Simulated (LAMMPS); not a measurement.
Consider a symmetric tilt boundary about [111] in Al (fcc), boundary plane (7 4 -11) of one grain on (4 7 -11) of the other (0 K).

Method: classical force field (static), pair style eam/alloy, file NiAlH_jea.eam.alloy, run in LAMMPS.

Starting crystal:

Al has the cubic space group Fm-3m (No. 225), the fcc (Cu type) structure, Pearson symbol cF4. Conventional cell: a = b = c = 4.0500 Å, α = β = γ = 90.00°. Al on 4a sees 12 Al at 2.864 Å (cuboctahedral). (Neighbours: up to the widest gap in distance over summed covalent radii, below 1.35, at either atom.)

### Question
What does the simulation give for the largest excess energy of an atom, the disorientation (full cubic symmetry)?

### Answer
largest excess energy of an atom: 0.075 eV; disorientation (full cubic symmetry): 17.90 °.

Caution: the potential EAM-type NiAlH_jea.eam.alloy is made for Ni, Ni3Al and hydrogen in them.
